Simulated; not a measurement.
## Energy of Sb2S3 (space group No. 164) less that of Sb2S3 (space group No. 62), by level of theory

The No. 164 cell is hypothetical: Sb2S3 set in the A-La2O3 structure and relaxed, which pulled it apart into S–Sb–S–Sb–S layers with six-coordinate Sb, so it no longer has the bonding of A-La2O3. No. 62 is the stibnite structure. No measured value is used here.

```csv
level (code),value (meV/atom)
PBE,45
PBEsol,49
PBE-D3(BJ),52
```

Each level is taken at its own relaxed cell. The program's density-functional and Hartree–Fock values are scalar-relativistic unless marked +SOC, with PAW data made under PBE.

The program is a quantum-chemistry and plane-wave code.
